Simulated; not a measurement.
Take PtS2 in the CdI2 type structure (space group P-3m1, No. 164; a = 3.559 Å, c = 4.385 Å; layered) as the base. Axes: x lies along a and z along c of the hexagonal cell.

Method: PBEsol-D3(BJ), PAW, 420 eV (no spin-orbit coupling).

Base values:

```
Property                        Result
-----------------------------  -------
Pressure                       0.0 GPa
Shortest interatomic distance  2.374 Å
Band gap                          zero
```

The change: biaxial strain −3.32 %, plane normal [001], relaxed out of plane (Cartesian); in-plane vectors clamped, the third vector and the atoms free.

Problem. What does the calculation give for the pressure, shortest interatomic distance and band gap after the change?

Solution. The pressure (mean of the normal stresses, compression positive) goes from zero to 6.6 GPa; the shortest interatomic distance falls by 0.022 Å to 2.352 Å; the band gap remains zero.

With Pt present, leaving out spin-orbit coupling can change the band edges. Stability against distortions was not tested. All final runs are without spin polarisation. This level pulls the layers of PtS2 much too close together: the base's c is far shorter than in the real crystal, which is a semiconductor. The zero gaps belong to this collapsed structure and aren't a property of the real material.
